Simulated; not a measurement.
```
AgBr
1.0
    0.00000     2.93578     2.93578
    2.93578     0.00000     2.93578
    2.93578     2.93578     0.00000
Br Ag
1 1
Direct
  0.00000   0.00000   0.00000
  0.50000   0.50000   0.50000
```

No spin polarisation.

All numbers come from DFT with r2SCAN, PAW potentials and a 500 eV plane-wave cutoff, no spin-orbit coupling. k-mesh 10×10×10 (Γ-centred); smearing 0.05 eV (Fermi–Dirac).

### Question
What pressure does the calculation give?

### Answer
-18.1 kbar.

### Question
What electron mass does the calculation give?

### Answer
0.22 mₑ (at Γ).

The levels and masses belong to the bands next to the band gap. The cells carry an imposed strain or load. Masses are band curvatures over ±0.01 Å⁻¹ around the edge. No phonon test of stability was made. The cell was made from AgBr in the rock salt structure (space group Fm-3m, No. 225) by this change: isotropic strain +1.50 %.
